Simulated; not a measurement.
Computed paths: Nb vacancy in NbAs (I4_1md), neutral cell

Defect migration in NbAs (I4_1md): Nb vacancy, neutral cell. Level of theory: PBE, PAW (plane waves to 420 eV).

48-site cell at the relaxed PBE lattice, a 2×2×2 k-point mesh shifted by half a step, smearing 0.10 eV, spin-restricted, no finite-size correction. Static, classical nuclei. Forms of the defect that were not tried may lie lower.

Barriers: single points on a 3×4×3 k-point mesh shifted by half a step at the bands' geometries (they differ from the bands' own by up to 0.05 eV, and are uncertain by about as much).

```csv
Route,Start site over the lowest site run (eV),Hop (Å),Forward barrier (eV),Backward barrier (eV),Neighbours at the start,Neighbours at the saddle,Saddle order,"Forward, on the band's own sampling (eV)"
one Nb atom jumps into the vacancy from a nearby Nb site,0.00,3.45,2.88,2.83,"As at 2.61, 3 As at 2.63, 2 As at 2.67; 2 Nb at 3.39 Å","2 As at 2.49, 2 As at 2.73, 2 As at 2.85; Nb at 2.71 Å","not checked, on a symmetry element",2.93
```

All Nb sites of the perfect crystal are equivalent, so the forward and backward barriers should be equal: their difference is an artefact of the small supercell (3×2×1 conventional cells), whose unequal sides make the two vacancy sites differ.

Paths come from CI-NEB runs.  A band can be held on a symmetry element, so unchecked saddle points there may be too high.
